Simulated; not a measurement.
Consider Al vacancy in ZrAl3 (Pm-3m), neutral cell. The step: one Zr neighbour of the other sublattice jumps into the vacancy and becomes an antisite; the atom moves 2.71 Å along (0.00, 0.47, 0.47) of the unit cell; from a vacant Al site with 12 nearest neighbours to a vacant Zr site with 12 nearest neighbours, Zr on the Al site 2.90 Å away; the moving atom starts with neighbours 4 Al at 2.87, 5 Al at 2.89, 2 Al at 2.90 Å and ends with 4 Al at 2.83, 4 Al at 2.96; 2 Zr at 3.01, Zr at 3.16 Å. A PBE band (plane-wave PAW, a 2×2×2 k-point mesh shifted by half a step, 32 host sites, 27 SCF runs with any check of the saddle's order, static, no finite-size correction) gives a forward barrier of 1.92 eV. The saddle point's order was not checked, and it lies on a symmetry element of the cell, where a band can be held. The host's phase is taken as given; its stability against other phases was not computed. Forms of the defect that were not tried may lie lower.

Single points at the band's start and saddle point can refine it. Rough cost of one point, in units of the band's mean SCF on the same machine:

```tsv
Level	Cost of one point
PBE, a 4×4×4 k-point mesh shifted by half a step	about 6
r2SCAN at 500 eV, a 2×2×2 k-point mesh shifted by half a step	about 2
```

Q: Which of these move the barrier by more than 0.1 eV, and how far does each move it?

A: PBE, a 4×4×4 k-point mesh shifted by half a step: +0.23 eV; r2SCAN at 500 eV, a 2×2×2 k-point mesh shifted by half a step: +0.14 eV. Each functional is compared with PBE at the same k-points.

The program is a first-principles code.
